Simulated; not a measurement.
Consider the formation energy of GaSb (CsCl type, Pm-3m) from the elements. Reaction: Ga (Cmce) + Sb (R-3m) → GaSb (CsCl type). The sign is products less reactants. The value is per atom of the solid.

GaSb (CsCl type, Pm-3m), 2 atoms in the cell; this is a structure built by hand that this text hasn't matched to a measured one, k-point mesh 10×10×10 on the run's own vectors.
```yaml
crystal:
  lattice:
    - [3.54421, 0.00000, 0.00000]
    - [0.00000, 3.54421, 0.00000]
    - [0.00000, 0.00000, 3.54421]
  atoms:
    - { symbol: Ga, position: [0.00000, 0.00000, 0.00000] }
    - { symbol: Sb, position: [0.50000, 0.50000, 0.50000] }
```

Ga (Cmce), 4 atoms in the cell, k-point mesh 16×16×14 on the run's own vectors. Conventional cell: a = 4.512 Å, b = 7.630 Å, c = 4.507 Å, α = β = γ = 90.00°.

Sb (R-3m), 2 atoms in the cell, k-point mesh 10×10×10 on the run's own vectors. Conventional cell: a = b = 4.324 Å, c = 11.050 Å, α = β = 90.00°, γ = 120.00°.

Computed with an electronic-structure code (plane waves, PAW), the program's default PAW set, cutoff 420 eV, 500 eV for r2SCAN. The structures are at rest with PBE+D3(BJ); other levels are single points on them. Neutral cells; Fermi-Dirac smearing of at most 0.10 eV in the solids, energies taken to zero width. The lattices are those relaxed with PBE+D3(BJ), so at other levels the solids can be strained, which adds to the spread. A dispersion term (D3(BJ), or D4 for r2SCAN) was computed beside these levels and is taken off wherever the name lacks it. Static lattices, no vibrational contributions. The runs are scalar-relativistic, without spin-orbit coupling.

Problem. What value does r2SCAN give?

Solution. 0.27 eV/atom, for Ga (Cmce) + Sb (R-3m) → GaSb (CsCl type).

Problem. How does the value move with the functional?

Solution. 
```tsv
Level	value (eV/atom)	less r2SCAN
PBE+D3(BJ)	0.10	-0.17
r2SCAN+D4	0.25	-0.02
```

The levels shown span 0.17 eV/atom, from PBE+D3(BJ) (0.10) to r2SCAN (0.27).

The program is a code for electronic structure.
